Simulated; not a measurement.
Lattice constant a of rock-salt alkali halides: r2SCAN against PBEsol

unnamed code (plane waves, PAW); cells keep the symmetry of their structure type. The program is a plane-wave DFT code; potentials: the later of its two PAW sets. Static lattice, each level relaxed to under 0.1 GPa.

Here x stands for PBEsol a and y for r2SCAN less PBEsol.

```
solid  PBEsol a (Å)  r2SCAN less PBEsol (Å)
-----  ------------  ----------------------
LiF           4.008                       ?
NaF           4.629                  -0.034
LiCl          5.064                   0.048
KF            5.307                   0.011
NaCl          5.602                   0.006
NaI           6.403                   0.058
RbBr          6.844                   0.082
```

Question: Using a straight line, estimate the missing y at x = 4.008 from the other rows, showing the fit.

Answer: With u = x - 5.6, the rows have u = -0.9710, -0.5360, -0.2930, 0.0020, 0.8030, 1.2440. Means: u 0.041500, y 0.0285. About the means, the sum of products is 0.14556 and the sum of squares of u is 3.4980; the slope is their ratio. Least squares gives y = 0.0268 + 0.04161·u. Residuals (row less fit): -0.0204, 0.0435, -0.0036, -0.0209, -0.0022, 0.0034; standard error 0.0263 (degrees of freedom: 4). The slope is 0.0416 with a standard error of 0.014. At the withheld row, u = -1.5920, so y = 0.0268 + 0.04161 × (-1.5920) = -0.0394 Å. The calculation gives -0.018 Å, 0.0214 Å above the prediction (18.4 % of the range of y in the table). The row lies outside the fitted rows, so this is an extrapolation. From the scatter of the fitted rows alone, a prediction at this place has a standard error of 0.0366 Å, so the miss is 0.6 times that.

The rows are a random draw from the solids of this series computed here; series whose standard error about the line passes 12 to 30 % of the range of y, or with no trend, aren't shown in this form.
